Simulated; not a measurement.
## A computed series for Eu: pressure series

Take Eu in the bcc (W type) structure (space group Im-3m, No. 229; a = 4.233 Å; ferromagnetic) as the base.

Cell and atoms are relaxed at each pressure.

Calculations: Kohn–Sham DFT with the PBEsol functional, run with PAW and 420 eV plane waves, scalar-relativistic without spin-orbit coupling, earlier PAW set.

```tsv
change	volume per atom	largest site moment
base	37.92 Å³	6.96 μB
pressure −2 GPa	44.82 Å³	7.05 μB
pressure −1 GPa	40.62 Å³	7.00 μB
pressure 0.3 GPa	37.25 Å³	6.95 μB
pressure 0.7 GPa	36.41 Å³	6.94 μB
pressure 1.5 GPa	34.98 Å³	6.93 μB
pressure 3 GPa	32.83 Å³	6.91 μB
pressure 5 GPa	30.61 Å³	6.88 μB
pressure 7.5 GPa	28.48 Å³	6.87 μB
pressure 10 GPa	26.68 Å³	6.86 μB
```

Other magnetic orders, which the real material may have, were not ruled out. The state of the 4f shell was not checked for lower solutions. Load acts through the strain it causes; cell and atoms are relaxed under it. Stability against distortions was not tested. Competing high-pressure phases were not computed.
